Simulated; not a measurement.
Step 2 of the relaxation of Fe on the Si site in 4H silicon carbide, charge −1: positions (Å) and forces (eV/Å). Computed with PBE, PAW (plane waves to 420 eV). 2×2×2 shifted k-points, spin-polarised from a moment of 5 μB. The relaxation began from host sites, with small random moves. Other starts of this defect can end lower.

```
96
Lattice="9.2823 0.0000 0.0000 0.0000 10.7182 0.0000 0.0000 0.0000 10.1293" Properties=species:S:1:pos:R:3:forces:R:3 pbc="T T T"
Fe    -0.0310    -0.0081     5.0936    0.8107    0.5140   -0.2774
Si    -0.0005     0.0016    10.0968    0.0468   -0.0513    0.2074
Si     0.0142     1.8102     2.5432   -0.4366   -0.5277   -0.0367
Si     0.0027     3.5692     7.6046    0.0669   -0.2345   -0.2252
Si     1.5397     0.8859     7.6039    0.1580    0.2614   -0.4887
Si     1.5570     2.6984     5.0600   -0.5642   -0.7726    0.1053
Si     1.5496     2.6825    10.1279    0.0639   -0.1570   -0.0113
Si     1.5527     4.4665     2.5468   -0.0787   -0.1563   -0.0265
C      0.0004    -0.0112     1.8819   -0.0172    0.5675   -0.2310
C      0.0253     0.0184     7.0192   -0.6899   -0.4274    1.2712
C     -0.0107     1.8646     4.4041    0.5524    0.5789   -0.0414
C      0.0035     3.5742     9.5035   -0.0978    0.0729    0.0413
C      1.5598     0.8993     9.4808    0.0099    0.0878    0.6420
C      1.5457     2.6769     1.8947    0.3098    0.2796   -0.1040
C      1.5544     2.6801     6.9591    0.0847    0.2564    0.2510
C      1.5621     4.4561     4.4532   -0.0202    0.7203   -0.1978
Si     0.0061     5.3650     5.0658   -0.0356   -0.1633   -0.0335
Si     0.0060     5.3620    10.1362   -0.1076   -0.1205    0.0283
Si    -0.0023     7.1474     2.5132    0.0830   -0.0354    0.4772
Si     0.0001     8.9142     7.5583    0.1172    1.2076    0.6973
Si     1.5461     6.2545     7.6007    0.0298   -0.0263    0.0982
Si     1.5622     8.0440     5.0343   -0.4054    0.3781    0.6093
Si     1.5452     8.0455    10.1221    0.0054   -0.0558    0.1757
Si     1.5278     9.8211     2.5242    0.5341    0.2603    0.4437
C      0.0038     5.3524     1.9073   -0.0422    0.0371   -0.0833
C      0.0001     5.3539     6.9676    0.0195    0.0547    0.0033
C      0.0099     7.1364     4.4426   -0.1631    0.1601   -0.2961
C     -0.0008     8.9169     9.5013   -0.0344    0.0522   -0.2552
C      1.5499     6.2482     9.5143    0.0154    0.0977   -0.1789
C      1.5523     8.0429     1.8965   -0.1069   -0.2236   -0.2373
C      1.5341     8.0376     6.9866    0.5649   -0.2728   -0.7297
C      1.5933     9.7985     4.4096    0.6342   -0.3058   -0.3034
Si     3.0820     0.0072     5.0739   -0.2893   -0.1150   -0.4242
Si     3.1020     0.0124    10.1271   -0.1260   -0.0050    0.0200
Si     3.0975     1.7893     2.5357   -0.1317   -0.0371   -0.0371
Si     3.1074     3.5853     7.6044   -0.2843   -0.2486   -0.1668
Si     4.6470     0.9036     7.5997   -0.0904   -0.2077   -0.1075
Si     4.6497     2.6729     5.0602   -0.3372    0.1676    0.0493
Si     4.6424     2.6898    10.1334    0.0172   -0.1687   -0.0714
Si     4.6433     4.4636     2.5409    0.0032    0.0931    0.0334
C      3.1039     0.0146     1.8882   -0.2620   -0.1941    0.0482
C      3.0892     0.0164     6.9546    0.2819   -0.3134    0.4280
C      3.0897     1.8011     4.4336    0.2124   -0.1328    0.0475
C      3.1008     3.5821     9.5072   -0.0444    0.0461   -0.0046
C      4.6440     0.8973     9.5020    0.0652    0.1708   -0.0279
C      4.6367     2.6873     1.8947    0.1066   -0.0057    0.0413
C      4.6479     2.6868     6.9573   -0.0020    0.0575    0.1731
C      4.6494     4.4624     4.4457   -0.1078    0.0710   -0.0342
Si     3.0991     5.3589     5.0724    0.1133    0.0618   -0.0648
Si     3.0929     5.3660    10.1439    0.1121   -0.0450   -0.0514
Si     3.0947     7.1540     2.5400   -0.0775   -0.0273    0.0887
Si     3.0901     8.9296     7.6078    0.0187    0.3586   -0.2860
Si     4.6406     6.2640     7.6074    0.1777    0.0695   -0.0980
Si     4.6303     8.0484     5.0672    0.2194    0.0432   -0.0288
Si     4.6435     8.0449    10.1384   -0.0058    0.1024   -0.0086
Si     4.6396     9.8375     2.5376   -0.0466   -0.1074    0.0763
C      3.0932     5.3627     1.9136    0.0858    0.0220   -0.0811
C      3.1045     5.3709     6.9730   -0.1137   -0.0371   -0.0441
C      3.0940     7.1460     4.4475    0.2590   -0.3715   -0.1482
C      3.0977     8.9390     9.5032    0.0148   -0.0328    0.1055
C      4.6429     6.2645     9.5072   -0.0340   -0.1316    0.1086
C      4.6354     8.0390     1.9082    0.1867    0.1026   -0.0708
C      4.6521     8.0507     6.9678   -0.1595   -0.0837    0.0168
C      4.6345     9.8319     4.4432    0.0014    0.0378   -0.0321
Si     6.1921    -0.0100     5.0402    0.3437    0.1059    0.4457
Si     6.1937     0.0022    10.1265   -0.0049    0.1661    0.0696
Si     6.1873     1.7880     2.5290    0.0081    0.0779    0.0899
Si     6.1889     3.5818     7.6020    0.1407   -0.2007   -0.2434
Si     7.7311     0.9219     7.5774    0.6827   -1.2232    0.4340
Si     7.7655     2.6826     5.0753   -0.6172   -0.2136   -0.4166
Si     7.7287     2.6838    10.1300    0.1075   -0.1086    0.0044
Si     7.7318     4.4622     2.5446    0.0691    0.0082    0.0298
C      6.1862     0.0068     1.8963    0.0327   -0.0397   -0.0916
C      6.2039     0.0040     6.9931   -0.3829    0.1662   -0.8388
C      6.1610     1.7956     4.4327    0.8117   -0.1678    0.0244
C      6.1878     3.5827     9.4969   -0.0259    0.0298    0.1100
C      7.7298     0.9024     9.4991   -0.0718    0.1386   -0.0034
C      7.7296     2.6870     1.8895    0.0439   -0.0276    0.0754
C      7.7343     2.6460     6.9637   -0.0209    1.4015    0.0361
C      7.7291     4.4769     4.4517    0.0105    0.0880   -0.0203
Si     6.1862     5.3697     5.0691    0.0372   -0.0938    0.0006
Si     6.1929     5.3664    10.1339   -0.0960   -0.0418    0.0129
Si     6.1925     7.1455     2.5410   -0.1232    0.0739    0.0460
Si     6.2001     8.9508     7.5930   -0.0494   -0.1223    0.2405
Si     7.7427     6.2545     7.5983   -0.0934    0.2570   -0.0753
Si     7.7349     8.0565     5.0618    0.1597    0.0170   -0.2445
Si     7.7373     8.0360    10.1227    0.0352    0.1307    0.1946
Si     7.7426     9.8403     2.5345   -0.1135   -0.3888   -0.0084
C      6.1886     5.3609     1.9042   -0.0284   -0.0291   -0.0400
C      6.1907     5.3668     6.9689   -0.0116    0.0202    0.0360
C      6.1801     7.1430     4.4442   -0.0094    0.0658    0.0226
C      6.1909     8.9373     9.5081   -0.0194   -0.1259   -0.1164
C      7.7346     6.2549     9.5047    0.1098   -0.1207   -0.0960
C      7.7304     8.0221     1.8926    0.0460    0.3699   -0.0543
C      7.7468     8.0661     6.9602   -0.4491   -0.7445   -0.0708
C      7.7177     9.8052     4.4029   -1.5914   -0.6650   -0.2961
```

The cell's energy here lies 0.44 eV above the relaxed end, reached after 5 steps.
